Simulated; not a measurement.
Response to strain in Rb2TlRhF6

The parent structure is Rb$_{2}$TlRhF$_{6}$ (space group Fm-3m, No. 225; a cell from a computed database, its experimental status unchecked).

```xyz
10
Lattice="0.0000 4.5276 4.5276 4.5276 0.0000 4.5276 4.5276 4.5276 0.0000" Properties=species:S:1:pos:R:3 pbc="T T T"
Rb     2.2638     2.2638     2.2638
Rb     6.7915     6.7915     6.7915
Tl     4.5276     4.5276     4.5276
Rh     0.0000     0.0000     0.0000
F      4.5276     4.5276     1.9815
F      4.5276     4.5276     7.0738
F      1.9815     4.5276     4.5276
F      7.0738     4.5276     4.5276
F      4.5276     1.9815     4.5276
F      4.5276     7.0738     4.5276
```

Cartesian axes are those of the cell as printed.

Strains are applied to the cell and any free atomic positions relax; under biaxial strain the out-of-plane vector relaxes too.

Calculations: PBEsol, no spin-orbit coupling.

Notes on the quantities. energy relative to the base: free energy F.

```tsv
variant	gap character	shortest interatomic distance	energy relative to the base
base	–	198.2 pm	0 meV/atom
biaxial strain −3.97 %, plane normal [001], relaxed out of plane	indirect, X → N	195.2 pm	+22 meV/atom
biaxial strain −3.32 %, plane normal [001], relaxed out of plane	indirect, X → N	195.8 pm	+15 meV/atom
biaxial strain +2.48 %, plane normal [001], relaxed out of plane	indirect, X → S₀–Γ (33 % along)	197.8 pm	+6.3 meV/atom
biaxial strain −2.61 %, plane normal [110], relaxed out of plane	indirect, X → Σ₀–Γ (33 % along)	196.4 pm	+4.3 meV/atom
biaxial strain −0.50 %, plane normal [110], relaxed out of plane	indirect, X → Σ₀–Γ (33 % along)	197.8 pm	+0.1 meV/atom
uniaxial strain ε_yy = −2.33 %	indirect, M → S₀–Γ (33 % along)	196.6 pm	+3.2 meV/atom
tensor shear ε_xy = −1.96 %	indirect, X → Σ₀–Γ (33 % along)	198.1 pm	-0.1 meV/atom
```

Spin-orbit coupling, missing from the scalar runs, can matter with Tl. Stability against distortions was not tested. k-point labels follow each cell's own Brillouin zone.
